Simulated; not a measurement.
## Defect calculation: Ti on the Si site in 4H silicon carbide

Calculation: PBE, PAW (plane waves to 420 eV). A 3×2×1 supercell of 96 sites was used; the energies come from a 2×2×2 shifted sampling of its zone. Site at the start: the Si(h) site. Energies of charged states are corrected for periodic images (point charge plus alignment at distant sites). Dielectric constants: PBE linear response of the host. Host gap at this level: 2.23 eV. A cell of this size leaves errors of a few tenths of an eV. The semilocal functional narrows the gap, so deep levels can fall outside it. Spin–orbit coupling is left out, and no Hubbard U is applied to the open shells. Each state is the lowest found from its start.

Formation energies E_f are given with the Fermi level at the valence-band maximum. Chemical conditions: C-rich (Δμ(Si) = -0.41 eV, Δμ(Ti) = -1.66 eV, bounded by rock-salt TiC; only phases computed here count, gases as isolated molecules at 0 K); Si-rich (Δμ(Si) = 0.00 eV, Δμ(Ti) = -1.70 eV, bounded by TiSi2 (Cmcm); only phases computed here count, gases as isolated molecules at 0 K). Reference phases: Si: silicon, Ti: hcp Ti.

```tsv
charge	moment (μB)	largest move off a lattice site (Å)	image correction with alignment (eV)	E_f, C-rich (eV)	E_f, Si-rich (eV)
+1*	quenched	0.12	–	–	–
0	not spin-polarised	0.12	0.00	2.44	2.88
−1†	1.0	0.15	0.07	–	–
```

* At this level the carrier isn't localised at the defect: at charge +1 holes occupy the valence band. Such a state is shallow or no state of the defect, and this cell gives it no level.

† Not settled in this cell, so no level is given: charge −1: carriers not clearly localised, level within 0.1 eV of a band edge or past it.

Starting moments that weren't kept: charge +1 began with 1 μB and ended with 0.0.

No other site or start that was run ended lower by more than 0.1 eV.

Flagged in the runs: a host whose relaxation on this sampling wasn't shown to rest.
